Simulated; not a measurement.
```xyz
5
Lattice="3.9193 0.0000 0.0000 0.0000 3.9193 0.0000 0.0000 0.0000 3.9193" Properties=species:S:1:pos:R:3 pbc="T T T"
Pb     0.0000     0.0000     0.0000
Ti     1.9597     1.9597     1.9597
O      0.0000     1.9597     1.9597
O      1.9597     1.9597     0.0000
O      1.9597     0.0000     1.9597
```

The cell was generated from a structure type, relaxed within its symmetry, and need not be the phase found at ambient conditions. Spin-orbit coupling is not included.

Problem. Is this relaxed cell dynamically stable according to harmonic phonons (finite displacements on a 6×6×6 mesh, PBEsol k mesh 6×6×6)? If not, where is the strongest instability?

Solution. No. The softest mode is 158i cm⁻¹ at q = (0.000, 0.000, 0.000) in fractions of the reciprocal vectors of this cell, and 97 of the 216 wave vectors of the mesh carry a mode beyond 15i cm⁻¹.

The PAW data sets were generated under PBE and serve the other functionals too.
